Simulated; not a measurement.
**kesterite Cu2ZnSnS4: the defect Sn vacancy**

The numbers are results of PBE, PAW (plane waves to 420 eV), not measurements. Set-up: 64-site cell; 2×2×2 shifted k-points; start: the Sn site; no spin–orbit coupling; no Hubbard U; the functional nearly closes the host's gap (0.05 eV left); energies good to tenths of an eV.

Neighbours after relaxation, in Å: of the emptied site: S 2.37, S 2.37, S 2.37, S 2.38.

| charge | moment (μB) | largest move off a lattice site (Å) |
|---|---|---|
| 0 | not spin-polarised | 0.17 |

All states together cost roughly 40 core-minutes.
